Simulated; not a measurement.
Consider the strain energy of CuI, cell A over cell B. The value is E(A) − E(B), in meV per atom.

A: CuI (wurtzite, P6₃mc), 4 atoms in the cell, strained: lattice held at the given values; this is a cell whose start was taken from, or built on, an entry of a structure database, and that this text hasn't matched to a measured one; spin state with PBE: run without spin, k-point mesh 8×8×4 on the run's own vectors.
```
CuI
1.0
    4.07395     0.00000     0.00000
   -2.03698     3.52815     0.00000
    0.00000     0.00000     7.12813
Cu I
2 2
Direct
  0.66667   0.33333   0.86634
  0.33333   0.66667   0.36634
  0.66667   0.33333   0.50866
  0.33333   0.66667   0.00866
```

B: CuI (wurtzite, P6₃mc), 4 atoms in the cell, strained: lattice held at the given values; this is a cell whose start was taken from, or built on, an entry of a structure database, and that this text hasn't matched to a measured one; spin state with PBE: run without spin, k-point mesh 8×8×4 on the run's own vectors.
```yaml
crystal:
  lattice:
    - [4.24370, 0.00000, 0.00000]
    - [-2.12185, 3.67515, 0.00000]
    - [0.00000, 0.00000, 6.98836]
  atoms:
    - { symbol: Cu, position: [0.66667, 0.33333, 0.87374] }
    - { symbol: Cu, position: [0.33333, 0.66667, 0.37374] }
    - { symbol: I, position: [0.66667, 0.33333, 0.50126] }
    - { symbol: I, position: [0.33333, 0.66667, 0.00126] }
```

Plane-wave PAW calculations with the program, its default PAW set, cutoff 420 eV, 500 eV for r2SCAN. The structures are at rest with PBE, within the held lattices; other levels are single points on them. HSE06 runs on coarser k-point meshes, mended by the PBE difference between the two meshes. Neutral cells; Fermi-Dirac smearing of at most 0.05 eV in the solids, energies taken to zero width. The lattices are those relaxed with PBE or held as stated, so at other levels the solids can be strained, which adds to the spread. A dispersion term (D3(BJ), or D4 for r2SCAN) was computed beside these levels and is taken off wherever the name lacks it. The PAW files were made for PBE and serve at the other functionals too. Space groups of crystals are read within 0.01 Å. No zero-point or thermal terms. Spin-orbit coupling is left out. No Hubbard U is applied.

Levels: PBE, RPBE, r2SCAN, r2SCAN+D4, HSE06, HSE06+D3(BJ).

Task: Say for each level which of the two is the more stable.

Result: CuI (wurtzite, P6₃mc) (B): PBE (37), RPBE (58), r2SCAN (25), r2SCAN+D4 (17), HSE06 (38), HSE06+D3(BJ) (9) (values in meV/atom; within 2 meV/atom of zero counts as too close to call). The levels shown span 49 meV/atom, from HSE06+D3(BJ) (9) to RPBE (58).
